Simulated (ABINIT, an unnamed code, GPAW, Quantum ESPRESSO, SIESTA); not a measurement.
**Code comparison for MnCoN2 (R3m, 4 atoms in the cell)**

Self-consistent single point.

```yaml
crystal:
  lattice:
    - [1.46372, 0.84508, 4.75274]
    - [-1.46372, 0.84508, 4.75274]
    - [0.00000, -1.69016, 4.75274]
  atoms:
    - { symbol: Mn, position: [0.18639, 0.18639, 0.18639] }
    - { symbol: Co, position: [0.69069, 0.69069, 0.69069] }
    - { symbol: N, position: [0.06623, 0.06623, 0.06623] }
    - { symbol: N, position: [0.56120, 0.56120, 0.56120] }
```

Shared settings, as the unnamed code writes them: kpoints.mp_grid.grid = 5 5 5; scf.occupations.method = gaussian; scf.occupations.width = 0.02 Ry. Potentials and cutoffs stand in the table.

```json
[
 {"code": "ABINIT", "model": "PBEsol, PAW (JTH v2.0 PBE PAW, files made for PBE)", "pressure (GPa)": "17.98", "largest force (eV/Å)": "0.448", "cutoff": "816 eV"},
 {"code": "Quantum ESPRESSO", "model": "PBEsol, GBRV 1.5 ultrasoft (PBESOL) pseudopotentials", "pressure (GPa)": "15.87", "largest force (eV/Å)": "0.360", "cutoff": "50 Ry"},
 {"code": "GPAW", "model": "PBEsol, GPAW PAW datasets PBEsol (made by gpaw-setup)", "pressure (GPa)": "–", "largest force (eV/Å)": "0.255", "cutoff": "950 eV"},
 {"code": "unnamed code", "model": "PBEsol, PAW files made with PBE", "pressure (GPa)": "15.74", "largest force (eV/Å)": "0.322", "cutoff": "default"},
 {"code": "SIESTA", "model": "GGA PBEsol, numerical atomic orbitals DZP, PseudoDojo PBEsol standard norm-conserving potentials (rewritten from UPF to PSML)", "pressure (GPa)": "18.02", "largest force (eV/Å)": "0.362", "cutoff": "grid 400 Ry"}
]
```

Size of the force on each atom (eV/Å): Sizes of forces hide their directions.

```json
[
 {"code": "ABINIT", "Mn1": "0.277", "Co2": "0.203", "N3": "0.448", "N4": "0.373"},
 {"code": "Quantum ESPRESSO", "Mn1": "0.227", "Co2": "0.190", "N3": "0.360", "N4": "0.323"},
 {"code": "GPAW", "Mn1": "0.150", "Co2": "0.255", "N3": "0.119", "N4": "0.223"},
 {"code": "unnamed code", "Mn1": "0.175", "Co2": "0.164", "N3": "0.322", "N4": "0.311"},
 {"code": "SIESTA", "Mn1": "0.202", "Co2": "0.182", "N3": "0.362", "N4": "0.340"}
]
```

A dash marks a value that a program does not give, or that is left out as unsure.

Spin polarisation is off in all the runs, so a magnetic state, if there is one, cannot be reached.

The spread over the programs that give each value: pressure within 2.28 GPa; largest force within 0.193 eV/Å.

SIESTA uses small atom-centred bases, whose incompleteness enters pressures, forces and empty levels differently from a plane-wave cutoff. The unnamed code's pressure is given at a fixed set of plane waves, as the other plane-wave codes print theirs; with its correction for the finite basis it is 16.26 GPa (the shift of 0.52 GPa shows how far the cutoff is from converged). The pressure of GPAW is left out: its cutoff lies under the one at which its stress was checked. In the pressure, ABINIT (by 2.11) and SIESTA (by 2.15) lie more than 1 GPa from the median of the plane-wave programs. In the force vectors, ABINIT (by 0.107) and GPAW (by 0.222) lie more than 0.08 eV/Å from the median of the plane-wave programs.

On the base mesh (12 12 12) the same programs gave: the unnamed code pressure 15.91 GPa; Quantum ESPRESSO pressure 16.06 GPa; ABINIT pressure 18.16 GPa; SIESTA pressure 18.25 GPa. The forces are not converged on the 5 5 5 mesh: on the base mesh, the unnamed code's force on Co is 0.050 eV/Å instead of 0.164 eV/Å, a change as large as some of the differences between programs.

The starting cell comes from a database of computed structures (which also holds hypothetical and non-ambient phases and stackings), without a prior relaxation at this level. Its lattice was rescaled by a random factor within 2.5 % of one.

Left out of this page: FLEUR (not drawn, or without a comparable value).

Keys are those of the unnamed code.
